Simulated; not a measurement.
The slab is Si(100) 2x1 dimer surface, one row of 4 dimers, 5 layers, bottom layer H-capped and fixed, every top atom capped by H; cell 7.7 x 15.3 Å; one H replaced by NH2; about 5 Å thick over the host's atoms, 24 atoms held; the lower dihydride is canted and the layers over it are shifted sideways by a few tenths of an Å, alike in all states. These are PBE-D3(BJ) (plane waves to 420 eV, PAW) values and carry that method's errors. k mesh 2 x 1 x 1. The slab states were run without spin polarisation. Results hold for this slab, coverage and mesh. Energies are static: no zero-point or thermal part. Each state was relaxed from one prepared geometry.

End state of this step: NH3 attacks the fragment of SiCl4 (once exchanged) and HCl forms. Atoms near the product:

```
atom     x (Å)   y (Å)   z (Å)
------  ------  ------  ------
H(60)    8.921   8.329   8.963
H(61)    8.803  12.128   9.007
N(63)   11.964   8.291   9.356
H(65)   11.176   8.694   9.876
Si(a0)   5.688   8.228  10.318
Cl(a2)   6.826   6.644   9.644
Cl(a3)   9.865   9.597  11.780
Cl(a4)   6.826   9.971  10.087
N(b0)    5.309   8.178  11.975
H(b1)    8.719   9.732  11.158
H(b2)    4.799   7.382  12.349
H(b3)    5.970   8.548  12.651
```

What energy does it take to move HCl into the gas, one a cell, with the surface relaxed behind it, and what are its closest contacts before it leaves?

0.31 eV. Its closest contacts to the rest of the cell: H(b1)...Cl(a4) 2.19 Å, Cl(a3)...H(65) 2.48 Å, H(b1)...H(60) 2.61 Å.
